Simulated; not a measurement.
Base system: Lu in the hcp (Mg type) structure (space group P6_3/mmc, No. 194; a = 3.5062 Å, c = 5.4820 Å; relaxed with 0.1 eV smearing). Axes: x lies along a and z along c of the hexagonal cell.

Calculations: Kohn–Sham DFT with the PBE functional, run with PAW and 420 eV plane waves, scalar-relativistic without spin-orbit coupling.

For the base:

```
Item                            Result
-----------------------------  -------
Shortest interatomic distance  3.407 Å
```

It is then changed as follows: the cell is compressed by 1.00 % along x with no lateral relaxation; the atoms relax in the strained cell.

Problem. How does this affect the energy relative to the base, stress and shortest interatomic distance?

Solution. The energy rises by 0.8 meV/atom; the stress (xx, yy, zz, yz, xz, xy; compression positive) amounts to (0.9, 0.3, 0.2, 0.0, 0.0, 0.0) GPa; the shortest interatomic distance shrinks by 0.006 Å (3.407 Å → 3.401 Å).

Whether these cells are dynamically stable was not tested.
